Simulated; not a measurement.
A run: CuO with a change (Cu → Bi); r2SCAN, without spin-orbit coupling.

Input:

Input:
```yaml
crystal:
  lattice:
    - [3.5201611043, 0, 0]
    - [0, 3.5201611043, 0]
    - [0, 0, 6.3791198587]
  atoms:
    - { symbol: Bi, position: [0.5, 0, 0] }
    - { symbol: Bi, position: [0, 0.5, 0.5] }
    - { symbol: O, position: [0.5, 0.5, 0.25] }
    - { symbol: O, position: [0.5, 0.5, 0.75] }
basis: { ecutwfc: 500, ecutrho_ratio: 4, xc_grid: 4, fft_grid_basis: typed }
kpoints: { mp_grid: { grid: [13, 13, 8] } }
hamiltonian:
  xc: r2scan
  dispersion: none
  pseudopotentials: { kind: paw }
scf: { occupations: { method: fermi_dirac, width: 0.05 }, convergence: { dr2_threshold: 0.0000000004 } }
output: { forces: true, stress: true }
checkpoint: { write: state.ck, write_every: 1000 }
```

Output (explanatory and most iteration lines left out):

```
Pseudopotential: Bi, paw, valence charge 15
Pseudopotential: O, paw, valence charge 6
Crystal: 4 atoms, lattice volume = 79.047 Å³
Basis set: ecut = 500 eV, 2015 PW (Γ), exchange–correlation on 108×108×192 points (64 copies of the dense FFT grid, shifted against one another)
Bands: 25, of which v1, the nominal top of the filled ones, is band 21 counted from 1 (20 counted from 0)
Symmetry: 16 space group operations
Space group: P42/mmc (ITA 131), of the structure as read, at distance tolerance 4.3e-5 Å
k-points: 140 of 1352
Functional: x = r2scan, c = r2scan; τ floored in thin density (d = 2e-4 eV/Å³)
SCF iter   1: F=—  HF=-25957.541857 eV  |F-HF|=—  |Δ(HF+E_count)|=         —  Δρ=6.54e-3  dr2=3.44e-2  dr2_τ=8.65e-2  ethr=1.77e-3  ⟨swp⟩=6.2  Hψ=15631  notcnv=0
SCF iter   2: F=—  HF=-25957.604492 eV  |F-HF|=—  |Δ(HF+E_count)|=   6.26e-2  Δρ=4.21e-3  dr2=1.21e-2  dr2_τ=5.56e-4  ethr=8.19e-5  ⟨swp⟩=2.0  Hψ=6719  notcnv=0  defer=1
SCF 1 converged in 10 iterations: F = -25957.604515 eV  dr2 = 1.47e-10
SCF converged after 10 iterations
Free energy (F): -25957.604515 eV
Internal energy: -25957.596846 eV  (E = F + TS)
E sigma→0 (E₀):  -25957.600681 eV
Entropy (-TS):   -0.007669 eV (-1.917 meV/atom)
Fermi energy:    10.780539 eV
--- Forces (eV/Å), atoms counted from 1 ---
  atom   1  Bi     0.00000000     0.00000000     0.00000000
  atom   2  Bi     0.00000000     0.00000000     0.00000000
  atom   3  O      0.00000000     0.00000000    -0.00000000
  atom   4  O      0.00000000     0.00000000     0.00000000
--- Stress (GPa, compression-positive) ---
        0.000645       0.000000       0.000000
        0.000000       0.000645       0.000000
        0.000000       0.000000       0.002303
  P = ⅓ Tr σ = 0.0012 GPa (0.012 kbar)
```

A substituted structure can be a hypothetical phase: it was relaxed in the symmetry of its start and not tested for stability.
